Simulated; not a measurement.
**Input and output of a self-consistent single point for PbTiO3 (P4mm, 5 atoms in the cell) (unnamed code)**

Level of theory: PBE, PAW files (plane waves; the unnamed code).

Input as run:

Unnamed-code input:
```yaml
crystal:
  lattice:
    - [3.82824000, 0.00000000, 0.00000000]
    - [0.00000000, 3.82824000, 0.00000000]
    - [0.00000000, 0.00000000, 4.07364000]
  atoms:
    - { symbol: Ti, position_ang: [1.91412000, 1.91412000, 2.19161832] }
    - { symbol: Pb, position_ang: [0.00000000, 0.00000000, 0.00000000] }
    - { symbol: O, position_ang: [1.91412000, 1.91412000, 0.45624768] }
    - { symbol: O, position_ang: [0.00000000, 1.91412000, 2.49306768] }
    - { symbol: O, position_ang: [1.91412000, 0.00000000, 2.49306768] }
kpoints:
  mp_grid: { grid: [7, 7, 7] }
hamiltonian:
  xc: pbe
  pseudopotentials: { paw: { folder: ./paw }, kind: paw }
scf:
  occupations: { method: fermi_dirac, width: 0.05 }
output:
  forces: true
  eigenvalues: true
  stress: true
```

Log, with long lists cut:

```
WARN basis.ecutwfc = 420 eV, the default
WARN dft: RAYON_NUM_THREADS=1 ignored (pool sized by the plan → 1); use --threads N
Pseudopotentials: kind: paw
Pseudopotential: Ti, paw, valence charge 12
Pseudopotential: Pb, paw, valence charge 14
Pseudopotential: O, paw, valence charge 6
Crystal: 5 atoms, lattice volume = 59.701 Å³
Basis set: ecut = 420 eV, 1189 PW (Γ), exchange–correlation on 54×54×60 points (8 copies of the dense FFT grid, shifted against one another)
Bands: 27, of which v1, the nominal top of the filled ones, is band 22 counted from 1 (21 counted from 0)
Symmetry: 8 space group operations
Space group: P4mm (ITA 99), of the structure as read, at distance tolerance 3.9e-5 Å
k-points: 40 of 343 (time reversal used)
Initial density: superposition of atomic densities (chi_scale 0.1, normalization cell, long waves kept (reshape's long-wave potential 0.00 eV rms))
Initial wavefunctions: pseudopotential atomic-orbital guess
Eigensolver: davidson
Functional: x = pbe(κ = 0.804, μ = 0.2195149727645171), c = pbe(β = 0.06672455060314922)
SCF iter   1: F=—  HF=-16115.597635 eV  |F-HF|=—  |Δ(HF+E_count)|=         —  Δρ=6.36e-2  dr2=3.56e0  ethr=3.10e-3  ⟨swp⟩=6.4  Hψ=4379  notcnv=0
all-band conjugate gradients solve this SCF's bands
preconditioner: auto → Resta (q_TF=auto, 2.593 Å⁻¹)
SCF iter   2: F=—  HF=-16114.886049 eV  |F-HF|=—  |Δ(HF+E_count)|=   7.12e-1  Δρ=3.31e-2  dr2=9.96e-1  ethr=3.10e-3  ⟨swp⟩=2.6  Hψ=2110  notcnv=0  defer=25
SCF iter   3: F=—  HF=-16114.664603 eV  |F-HF|=—  |Δ(HF+E_count)|=   2.21e-1  Δρ=8.34e-3  dr2=7.12e-2  ethr=2.26e-3  ⟨swp⟩=2.7  Hψ=2115  notcnv=0  defer=26
SCF iter   4: F=—  HF=-16114.655198 eV  |F-HF|=—  |Δ(HF+E_count)|=   9.40e-3  Δρ=2.02e-3  dr2=2.53e-3  ethr=1.62e-4  ⟨swp⟩=3.3  Hψ=1946  notcnv=0  defer=31
SCF iter   5: F=—  HF=-16114.655848 eV  |F-HF|=—  |Δ(HF+E_count)|=   6.50e-4  Δρ=4.52e-4  dr2=1.19e-4  ethr=5.74e-6  ⟨swp⟩=2.0  Hψ=1591  notcnv=0  defer=31
SCF iter   6: F=—  HF=-16114.655904 eV  |F-HF|=—  |Δ(HF+E_count)|=   5.62e-5  Δρ=1.14e-4  dr2=7.96e-6  ethr=2.71e-7  ⟨swp⟩=2.7  Hψ=1825  notcnv=0  defer=31
SCF iter   7: F=—  HF=-16114.655946 eV  |F-HF|=—  |Δ(HF+E_count)|=   4.13e-5  Δρ=2.79e-5  dr2=3.85e-7  ethr=1.81e-8  ⟨swp⟩=2.0  Hψ=1930  notcnv=0  defer=31
SCF iter   8: F=-16114.655946 eV  HF=-16114.655946 eV  |F-HF|=2.69e-8  |Δ(HF+E_count)|=   1.39e-7  Δρ=8.66e-6  dr2=4.64e-8  ethr=2.27e-10  ⟨swp⟩=10.3  Hψ=5283  notcnv=0
SCF 1 converged in 8 iterations: F = -16114.655946 eV  dr2 = 4.64e-8
SCF converged after 8 iterations
Free energy (F): -16114.655946 eV
Harris-Foulkes:  -16114.655946 eV  (|F-HF|=2.69e-8)
Internal energy: -16114.655946 eV  (E = F + TS)
E sigma→0 (E₀):  -16114.655946 eV
Fermi energy:    12.260389 eV
--- Per-component energies (eV) ---
  E_band       = -134.743748
  E_kinetic    = 1084.273331
  E_local      = -2608.868077  (includes V_loc(G=0)·N_el)
  E_nonlocal   = 520.881460
  E_hartree    = 998.840887
  E_xc         = -541.978785
  E_vxc        = -564.115910  (∫ρ·V_xc dr)
  E_paw        = -11918.177990  (= ΣΔE_a)
  E_vpaw       = -564.595602  (= ΣTr[D̂ρ^β])
  E_aug_tail   = 0.002215  (compensation charges beyond the density's cutoff)
  E_ewald      = -3649.628986
  E_smearing   = -0.000000  (= −TS)
  E_closure    = 0.000000  (closes the sum)
  Σ components = -16114.655946   (vs F -16114.655946, Δ=0.00e0)
--- Forces (eV/Å), atoms counted from 1 ---
  atom   1  Ti    -0.00000000     0.00000000     0.56830650
  atom   2  Pb    -0.00000000     0.00000000     0.43512613
  atom   3  O     -0.00000000     0.00000000    -1.21822874
  atom   4  O      0.00000000     0.00000000     0.10735559
  atom   5  O     -0.00000000     0.00000000     0.10735559
  max |Σ_I F_I| component: 8.49e-5 eV/Å
--- Stress (GPa, compression-positive) ---
       16.091619       0.000000       0.000000
        0.000000      16.091619       0.000000
        0.000000       0.000000      17.360138
  P = ⅓ Tr σ = 16.5145 GPa (165.145 kbar)
  The stress holds the Pulay correction. Without it, at fixed plane waves, as pw.x and ABINIT print it: P = 16.1510 GPa
--- Band table (eV; the first three rows and the last of 40) ---
  k-point 0: bands = ["-45.1792", "-21.6314", "-21.4692", "-21.4692", "-7.0716", "-5.9564", "-5.7091", "-4.0986", "-4.0986", "-4.0610", "-3.9846", "-3.8751", "5.2907", "7.2195", "7.2195", "7.6997", "8.9436", "8.9436", "9.3539", "9.5102", "9.9087", [...]
  k-point 1: bands = ["-45.1791", "-21.6396", "-21.4689", "-21.4689", "-7.0018", "-5.9376", "-5.6849", "-4.1047", "-4.1047", "-4.0605", "-3.9799", "-3.8993", "4.8994", "7.2316", "7.2316", "7.9847", "8.8693", "8.8693", "9.3260", "9.3933", "9.9515", [...]
  k-point 2: bands = ["-45.1789", "-21.6580", "-21.4681", "-21.4681", "-6.8389", "-5.8940", "-5.6319", "-4.1182", "-4.1182", "-4.0593", "-3.9694", "-3.9553", "4.2844", "7.2472", "7.2472", "7.7291", "8.7480", "8.7480", "9.2648", "9.9869", "10.0240", [...]
  k-point 39: bands = ["-45.1758", "-21.6634", "-21.5468", "-21.5467", "-5.8436", "-5.8018", "-5.6209", "-4.0329", "-4.0247", "-3.7918", "-3.6738", "-3.6620", "4.1443", "5.7422", "5.8538", "6.3646", "6.9474", "7.1965", "7.6281", "10.4295", [...]
```

The run converged in 8 iterations.

The starting cell has typed, rounded lattice constants, without a prior relaxation at this level. Its lattice was rescaled by a random factor within 2.5 % of one. Spin-orbit coupling is off. With a pressure of about 17 GPa the cell is away from its equilibrium volume at this level. Forces in this geometry exceed 1 eV/Å. The unnamed code's pressure includes its estimate of the finite-basis (Pulay) stress. The gap on this 7×7×7 mesh is 1.90 eV. Another mesh or the band path of this cell gives a smaller one, so the gap is not converged in the mesh.
